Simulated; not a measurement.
Alloy series in KTaO3

Start from KTaO3 in the cubic perovskite structure (space group Pm-3m, No. 221).

```xyz
5
Lattice="3.9901 0.0000 0.0000 0.0000 3.9901 0.0000 0.0000 0.0000 3.9901" Properties=species:S:1:pos:R:3 pbc="T T T"
K      0.0000     0.0000     0.0000
Ta     1.9951     1.9951     1.9951
O      0.0000     1.9951     1.9951
O      1.9951     1.9951     0.0000
O      1.9951     0.0000     1.9951
```

The other end (x = 1) is KLuO3 in the cubic perovskite structure (space group Pm-3m, No. 221; ferromagnetic; a model cell, its experimental status unchecked): 15.90 Å³/atom, gap zero; this end may not be an ambient phase.

Lu replaces a fraction x of Ta; each row is one arrangement (x, atoms in the cell, starting space group or random), fully relaxed.

The values are results of plane-wave PAW DFT at the r2SCAN level (unnamed code 500 eV), no spin-orbit coupling, not measurements.

```csv
change,largest site moment,volume per atom
base,0.00 μB,12.71 Å³
"x(Lu) = 0.5, 10 atoms, P4/mmm (arrangement B)",0.43 μB,14.34 Å³
"x(Lu) = 0.5, 10 atoms, Fm-3m",___,___
"x(Lu) = 0.5, 10 atoms, P4/mmm (arrangement A)",0.52 μB,14.18 Å³
```

Complete the table.


- x(Lu) = 0.5, 10 atoms, Fm-3m, largest site moment: 0.32 μB
- x(Lu) = 0.5, 10 atoms, Fm-3m, volume per atom: 14.51 Å³

The magnetic state is the one reached from the starting moments; the real material's order can differ, and small cells can't hold many antiferromagnetic ones. These are small ordered cells, not random alloys; other orderings at the same x differ. Spin-orbit coupling, missing from the scalar runs, can matter with Ta. No phonon test of stability was made. No Hubbard U is applied, and correlation can decide whether such a compound is a metal.
